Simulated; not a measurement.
Take SiO₂ in the rutile structure (space group P4_2/mnm, No. 136) as the base.

```
SiO2
1.0
    4.23608     0.00000     0.00000
    0.00000     4.23608     0.00000
    0.00000     0.00000     2.69045
Si O
2 4
Direct
  0.00000   0.00000   0.00000
  0.50000   0.50000   0.50000
  0.30698   0.30698   0.00000
  0.80698   0.19302   0.50000
  0.19302   0.80698   0.50000
  0.69302   0.69302   0.00000
```

Cartesian axes are those of the cell as printed.

All numbers come from PBE, PAW, 420 eV (spin-orbit coupling left out).

One thing is altered: uniaxial strain ε_zz = +0.60 %, all other strain components held at zero; the atoms relax in the strained cell.

### Question
Predict the stress tensor and what it implies for the stiffness.

### Answer
Stress of the strained cell less that of the base (GPa, compression positive):
```
  -1.04    0.00    0.00
   0.00   -1.04    0.00
   0.00    0.00   -4.05
```

Then −Δσ_ii/ε with ε = 0.0060 gives relaxed-ion elastic constants: C33 ≈ 675 GPa, C13 ≈ 174 GPa and C23 ≈ 174 GPa.

Stability against distortions was not tested.
